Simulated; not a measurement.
A run: AlN with a change (uniaxial strain ε_zz = −1.50 %); PBE (PAW, scalar-relativistic without spin-orbit coupling).

Input:

Input:
```yaml
crystal:
  lattice:
    - [0, 2.201588671, 2.1685648409]
    - [2.201588671, 0, 2.1685648409]
    - [2.201588671, 2.201588671, 0]
  atoms:
    - { symbol: Al, position: [0, 0, 0] }
    - { symbol: N, position: [0.25, 0.25, 0.25] }
basis: { ecutwfc: 420, ecutrho_ratio: 4, xc_grid: 2, fft_grid_basis: typed }
kpoints: { mp_grid: { grid: [13, 13, 13] } }
hamiltonian:
  xc: pbe
  dispersion: none
  pseudopotentials: { kind: paw }
scf: { occupations: { method: fermi_dirac, width: 0.05 }, convergence: { dr2_threshold: 0.0000000002 } }
relax: { f_tol: 0.005, max_steps: 50 }
output: { forces: true, stress: true }
checkpoint: { write: state.ck, write_every: 1000 }
```

Output (explanatory and most iteration lines left out):

```
Relaxation: its limit of steps is 50 (relax.max_steps)
Pseudopotential: Al, paw, valence charge 3
Pseudopotential: N, paw, valence charge 5
Crystal: 2 atoms, lattice volume = 21.022 Å³
Basis set: ecut = 420 eV, 411 PW (Γ), exchange–correlation on 48×48×48 points (8 copies of the dense FFT grid, shifted against one another)
Bands: 8, of which v1, the nominal top of the filled ones, is band 4 counted from 1 (3 counted from 0)
Symmetry: 8 space group operations
Space group: I-4m2 (ITA 119), of the structure as read, at distance tolerance 2.8e-5 Å
k-points: 196 of 2197 (time reversal used)
Functional: x = pbe(κ = 0.804, μ = 0.2195149727645171), c = pbe(β = 0.06672455060314922)
SCF iter   1: F=—  HF=-924.206611 eV  |F-HF|=—  |Δ(HF+E_count)|=         —  Δρ=7.22e-4  dr2=3.67e-5  ethr=1.77e-3  ⟨swp⟩=4.6  Hψ=11456  notcnv=0
SCF iter   2: F=—  HF=-924.206783 eV  |F-HF|=—  |Δ(HF+E_count)|=   1.72e-4  Δρ=3.45e-4  dr2=8.88e-6  ethr=4.58e-7  ⟨swp⟩=2.5  Hψ=3919  notcnv=0
SCF 1 converged in 6 iterations: F = -924.206819 eV  dr2 = 5.13e-12
relax step   1: F+E_penalty+E_count = -924.20681869 eV  Δ(F+E_penalty+E_count) = +0.000e0 eV  max|allowed force component| = 1.943e-16 eV/Å  Δτ_max = 0.0000 Å  (6 SCF iters, accepted)
SCF converged after 6 iterations
Free energy (F): -924.206819 eV
Internal energy: -924.206819 eV  (E = F + TS)
E sigma→0 (E₀):  -924.206819 eV
Fermi energy:    8.626157 eV
--- Forces (eV/Å), atoms counted from 1 ---
  atom   1  Al    -0.00000000    -0.00000000    -0.00000000
  atom   2  N      0.00000000     0.00000000     0.00000000
--- Stress (GPa, compression-positive) ---
        2.353897       0.000000      -0.000000
        0.000000       2.353897      -0.000000
       -0.000000      -0.000000       4.239257
  P = ⅓ Tr σ = 2.9824 GPa (29.824 kbar)
--- Relaxed structure (1 steps of the walk, 1 accepted, 0 SCFs on fresh bases) ---
  atoms:
    - { symbol: Al, position: [0.0, 0.0, 0.0] }
    - { symbol: N, position: [0.25, 0.25, 0.24999999999999994] }
```

Stability against distortions was not tested. The cell was made from AlN in the zinc blende structure (space group F-43m, No. 216) by this change: uniaxial strain ε_zz = −1.50 %. This is not the structure that AlN has at room temperature and ambient pressure.
